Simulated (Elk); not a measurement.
How far to go with shifted k-point meshes: Ge (Imma, 2 atoms in the cell)

```
Ge
1.0
   -2.50838     2.66412     1.44413
    2.50838    -2.66412     1.44413
    2.50838     2.66412    -1.44413
Ge
2
Cartesian
  2.50838  -1.33206   1.30911
  0.00000   3.99618   0.18502
```

Level of theory: PBE, all-electron FP-LAPW, Elk's shipped species files, APW+lo basis with extra local orbitals in Elk.

Base settings: xctype = 20; rgkmax = 7.5; stype = 3; swidth = 0.00367493 Ha; ngridk = 6 6 6; gmaxvr = 16 1/bohr; nxlo = 2; lorbcnd = true; rmtscf = 0.99; lmaxi = 2.

In this ladder: vkloff = 0.5 0.5 0.5.

Only quantities that move along the ladder and can be compared are tabulated.

The starting cell comes from a database of computed structures (which also holds hypothetical and non-ambient phases and stackings), without a prior relaxation at this level. Its lattice was rescaled by up to half a per cent. One atom was moved a little off its site on purpose. Values depend on the basis (sphere radii, cutoffs, local orbitals), which need not be converged. Without a gap the base 6 6 6 mesh is coarse (it stands for a supercell whose shortest vector is 17 Å).

```tsv
ngridk	free energy less the last step's (meV/atom)
2 2 2	-934.10
3 3 3	-101.26
4 4 4	66.33
5 5 5	21.10
6 6 6	-4.40
7 7 7	-7.38
8 8 8	-5.26
10 10 10	3.93
12 12 12	-1.46
15 15 15	0.15
17 17 17	0.00
```

Coarsest ngridk that holds the free energy within 1 meV/atom of the last step, with all finer ones: 15 15 15; the step before is off by 1.5 meV/atom.
